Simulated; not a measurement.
## Cd, element substitutions

The parent structure is Cd in the hcp (Mg type) structure (space group P6_3/mmc, No. 194; a = 2.962 Å, c = 5.798 Å).

Each row replaces one element on all its sites; cell and atoms are relaxed.

Computed with an electronic-structure code, r2SCAN, PAW, cutoff 500 eV, spin-orbit coupling left out.

Candidates:
(a) Cd → In
(b) Cd → Ga
(c) Cd → Te
(d) Cd → Ta

Base values:

- Volume per atom: 22.03 Å³

Problem. Order them by volume per atom, lowest first.

Solution. (b) Cd → Ga (17.97 Å³), (d) Cd → Ta (18.48 Å³), (a) Cd → In (26.42 Å³), (c) Cd → Te (34.57 Å³)

Swap products start from the parent's structure and symmetry; they can be hypothetical, and stability was not tested.
